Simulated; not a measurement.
Subject: the surface energy of the Au(100) slab, the mean of its two faces. Reaction: 9 Au (fcc) → cell A.

Cell A: a slab of Au (fcc, Fm-3m) cut along (100), 9 atoms, square cell of 2.94 Å (8.6 Å²), symmetry P4/mmm, 16.6 Å thick under 16 Å of vacuum, in-plane vectors held at the crystal's; planes from bottom to top: Au × 9; all atoms within 0.5 Å of the crystal's sites, so no reconstruction; spin state with PBE: run without spin, k-point mesh 16×16×1.
```
Au
1.0
    2.94022     0.00000     0.00000
    0.00000     2.94022     0.00000
    0.00000     0.00000    32.63239
Au
9
Direct
  0.00000   0.00000   0.24634
  0.50000   0.50000   0.30907
  0.00000   0.00000   0.37274
  0.50000   0.50000   0.43637
  0.00000   0.00000   0.50000
  0.50000   0.50000   0.56363
  0.00000   0.00000   0.62726
  0.50000   0.50000   0.69093
  0.00000   0.00000   0.75366
```

Reference: Au (fcc, Fm-3m), 1 atom in the cell, a perfect crystal on lattice vectors that match the other cells', k-point mesh 16×16×22 on the run's own vectors.

Plane-wave PAW calculations with the program, its default PAW set, cutoff 420 eV, 500 eV for r2SCAN. The structures are at rest with PBE, within the held lattices; other levels are single points on them. Neutral cells; Fermi-Dirac smearing of at most 0.10 eV in the solids, energies taken to zero width. The lattices are those relaxed with PBE, so at other levels the solids can be strained, which adds to the spread. A dispersion term (D3(BJ), or D4 for r2SCAN) was computed beside these levels and is taken off wherever the name lacks it. Nuclei at rest; no vibrational terms. The structures are the rest points that the relaxations reached, not proven lowest. Spin-orbit coupling is left out. No correction for cell size.

### Question
Predict the value from r2SCAN.

### Answer
1.08 J/m², for 9 Au (fcc) → cell A.

### Question
How does the value move with the functional?

### Answer
```json
[
 {"Functional": "PBE", "value (J/m²)": "0.89", "less r2SCAN": "-0.19"}
]
```

The levels span 0.19 J/m², from PBE (0.89) to r2SCAN (1.08).
